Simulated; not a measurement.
Starting structure for NH2 on the 1x1 (10-10) surface of wurtzite AlN (cut with top plane Al + N), one in a 2x1 cell, started at the site 'hollow Al'.

Host crystal: wurtzite AlN, with a band gap (PBE, scalar-relativistic without spin-orbit coupling).

```xyz
35
Lattice="6.2605 0.0000 0.0000 0.0000 5.0182 0.0000 0.0000 0.0000 28.5000" Properties=species:S:1:pos:R:3 pbc="T T T"
Al     1.5651     5.1306     9.9986
Al     4.6954     5.1306     9.9986
N      1.5651     1.8725     9.7801
N      4.6954     1.8725     9.7801
Al     0.0000     2.4583    10.5517
Al     3.1303     2.4583    10.5517
N      0.0000     4.3731    10.6282
N      3.1303     4.3731    10.6282
Al     0.0000     5.0106    12.4874
Al     3.1303     5.0106    12.4874
N      0.0000     1.8946    12.4474
N      3.1303     1.8946    12.4474
Al     1.5651     2.4809    13.3250
Al     4.6954     2.4809    13.3250
N      1.5651     4.3993    13.3470
N      4.6954     4.3993    13.3470
Al     1.5651     4.9900    15.1750
Al     4.6954     4.9900    15.1750
N      1.5651     1.8903    15.1530
N      4.6954     1.8903    15.1530
Al     0.0000     2.5016    16.0126
Al     3.1303     2.5016    16.0126
N      0.0000     4.4037    16.0526
N      3.1303     4.4037    16.0526
Al     0.0000     4.9673    17.9483
Al     3.1303     4.9673    17.9483
N      0.0000     1.8640    17.8718
N      3.1303     1.8640    17.8718
Al     1.5651     2.6215    18.5014
Al     4.6954     2.6215    18.5014
N      1.5651     4.3816    18.7199
N      4.6954     4.3816    18.7199
N      0.7826     0.6137    19.5998
H      1.6026     0.6137    20.1799
H     -0.0374     0.6137    20.1799
```

All values below come from PBE (plane waves to 420 eV, PAW).

Set-up: 35 atoms, 8.9 Å thick at the start under the adsorbate (thin: gaps and levels are the slab's own); mesh 3x4x1; 0.01 eV smearing; dipole correction on; 16 atoms held, the rest relaxed; no symmetry held; spin-polarised, no spin-orbit, no U, no dispersion correction. Held atoms (counted from 1): 1, 2, 3, 4, 5, 6, 7, 8, 9, 10, 11, 12, 13, 14, 15, 16.

Question: Which atoms move most when this structure relaxes, how far, and what energy is gained?

Answer: the energy falls by 4.16 eV. The run ends with a moment of 1.0 μB a cell. At the end it is bonded to Al. In PBE it is, or lies within 0.03 eV of, the lowest of the starts that converged. Moves over a fifth of the largest (Å, atoms counted from 1):

```
atom    Δx     Δy    Δz
----  ----  -----  ----
N33   0.76   0.93  0.81
H34   0.76   0.63  0.76
H35   0.75   0.54  0.67
Al29  0.00  -0.18  0.29
```

Path of the relaxation:

```json
[
 {"step": "1", "E − E_final (eV)": "4.156"},
 {"step": "3", "E − E_final (eV)": "1.349"},
 {"step": "4", "E − E_final (eV)": "0.794"},
 {"step": "6", "E − E_final (eV)": "0.209"},
 {"step": "8", "E − E_final (eV)": "0.050"},
 {"step": "10", "E − E_final (eV)": "0.003"},
 {"step": "11", "E − E_final (eV)": "0.002"},
 {"step": "13", "E − E_final (eV)": "0.000"}
]
```
